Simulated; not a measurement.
For MgCO3 (R-3c, No. 167), rVV10 (plane waves, PAW) gives:

| Quantity | Result |
|---|---|
| lattice constant a | 4.678 Å |
| lattice parameter c | 15.043 Å |

Problem. What does HSE06 (PAW) give for the same quantities?

Solution. 
- lattice constant a: 4.634 Å (shrinks by 0.9 %)
- lattice parameter c: 15.066 Å (rises by 0.2 %)

Changes are worked out from the printed values.

Unless a cell is named, each level is at its own relaxed cell (rVV10 9.50, HSE06 9.34 Å³/atom).

The program's density-functional and Hartree–Fock values are scalar-relativistic unless marked +SOC, with PAW data made under PBE.
